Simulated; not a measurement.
monolayer 1H MoTe2 under biaxial strain, atoms relaxed at each strain; no spin-orbit coupling. The unstrained cell has an area of 10.946 Å². With ΔE the energy over the unstrained sheet and ε the strain as a fraction, ΔE/ε² = A·(C11 + C12) + c·ε for a hexagonal sheet at rest.

The numbers are results of PBE (plane waves to 420 eV, PAW), not measurements.

```tsv
run	strain (%)	ΔE/ε² (eV a cell)
-4 %	-4	75.6
-2 %	-2	72.2
+2 %	2	?
+4 %	4	64.7
+6 %	6	62.4
```

**Question.** Fit a straight line y = a·x + b by least squares to the 4 complete rows (x: strain (%); y: ΔE/ε² (eV a cell)).

**Answer.** the means are x̄ = 1.00 and ȳ = 68.725; Σ(x − x̄)² = 68.000 and Σ(x − x̄)(y − ȳ) = -88.500, so a = -1.301 and b = ȳ − a·x̄ = 70.03. The largest residual is 0.43. The intercept gives the biaxial modulus C11 + C12 = b/A = 103 N/m (1 eV/Å² = 16.02 N/m); the slope is the softening under tension.

**Question.** What does the line predict for the withheld row, +2 %, and what did the calculation give?

**Answer.** the line gives 67.4; the calculation gave 67.3, a miss of -0.1, of the size of the fitted rows' scatter and rounding.
